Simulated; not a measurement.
```
CELL_PARAMETERS angstrom
      7.73575     0.00000    -0.00059
      3.86787     6.69935     0.00683
     -0.64506     1.14472    25.55124
ATOMIC_POSITIONS crystal
  As 0.28140 0.14499 0.03508
  As 0.76997 0.14268 0.03190
  Si 0.31205 0.62656 0.03312
  Si 0.64559 0.61888 0.03087
  Si 0.27139 0.11459 0.12697
  Si 0.76929 0.11257 0.12452
  Si 0.27159 0.61022 0.12316
  Si 0.75267 0.61055 0.11966
  Si 0.93548 0.76795 0.14906
  Si 0.43623 0.77438 0.15647
  Si 0.93820 0.27663 0.15440
  Si 0.44263 0.27563 0.15646
  Si 0.95358 0.75530 0.24352
  Si 0.45363 0.76051 0.24834
  Si 0.95552 0.25943 0.24725
  Si 0.45766 0.25864 0.24869
  Si 0.62811 0.42150 0.27861
  Si 0.12745 0.42043 0.27838
  Si 0.62971 0.91842 0.27768
  Si 0.12305 0.91878 0.27646
  Si 0.64341 0.40397 0.37092
  Si 0.14273 0.40404 0.37159
  Si 0.64465 0.90235 0.37022
  Si 0.14109 0.90289 0.36923
  Si 0.31556 0.06180 0.40048
  Si 0.81514 0.06467 0.40076
  Si 0.31546 0.56645 0.40181
  Si 0.81346 0.56559 0.40239
  Si 0.33002 0.04856 0.49364
  Si 0.83043 0.05017 0.49284
  Si 0.33234 0.54793 0.49490
  Si 0.83044 0.54672 0.49535
  Si 0.00120 0.71183 0.52280
  Si 0.50205 0.71148 0.52707
  Si 0.00359 0.20750 0.52516
  Si 0.50392 0.20795 0.52389
  As 0.02312 0.69259 0.61500
  As 0.51526 0.69799 0.62257
  Si 0.01849 0.19253 0.61621
  Si 0.52897 0.17767 0.61460
  Ti 0.11057 0.86104 0.68506
  Ti 0.71684 0.91934 0.68554
  Ti 0.95679 0.49755 0.68173
  Ti 0.53402 0.66658 0.71464
  Ti 0.77628 0.25283 0.68728
  Ti 0.35851 0.42469 0.68143
  Ti 0.29148 0.08840 0.68435
  Ti 0.88261 0.99014 0.78020
  Ti 0.45904 0.12073 0.77264
  Ti 0.76527 0.70670 0.78174
  Ti 0.27662 0.87856 0.78456
  Ti 0.60461 0.38387 0.78497
  Ti 0.17376 0.57087 0.76968
  Ti 0.01692 0.28330 0.77273
  Ti 0.14163 0.75638 0.87356
  Ti 0.70527 0.94166 0.87019
  Ti 0.00580 0.47720 0.86699
  Ti 0.55102 0.64544 0.86409
  Ti 0.86286 0.19415 0.87790
  Ti 0.41162 0.34003 0.86635
  Ti 0.27291 0.07098 0.87864
  Ti 0.96182 0.90036 0.96502
  Ti 0.52835 0.08010 0.96570
  Ti 0.77134 0.66662 0.94570
  Ti 0.34028 0.84702 0.96530
  Ti 0.58667 0.41016 0.95728
  Ti 0.20479 0.47781 0.95847
  Ti 0.00321 0.25000 0.97118
```

The first 40 atoms are the substrate (Si), the rest the film (Ti).

Method: PBE (plane waves to 420 eV, PAW). No spin–orbit coupling; the runs are not spin-polarised; PBE gaps are too small against experiment. Its k-point mesh 4×4×1, Fermi–Dirac width 0.05 eV.

Describe the bonding at the interfaces and give the barriers.

A periodic stack without vacuum, hcp Ti (0 0 1) on silicon (1 1 1), As on 2 of 4 substrate sites at each interface (film strained to the substrate, faces as cut): substrate slab As4Si36, film Ti28, surface cells [[0, -2], [2, -2]] and [[-3, -1], [-2, -3]], film strained by -0.5 and -0.5 %, faces Si/Si and Ti/Ti as cut (like faces can put a slab off its formula).
- interface area: 51.8 Å²
- period: 25.55 Å
- gaps between the outermost planes at the two interfaces: 1.50 and 1.53 Å
- As–Ti contacts across the interfaces within 1.22 times the sum of covalent radii: 19, mean 2.84 Å
- Si–Ti contacts across the interfaces within 1.22 times the sum of covalent radii: 16, mean 2.71 Å
- hole barrier (PBE): 0.25 eV
- electron barrier (PBE): 0.36 eV
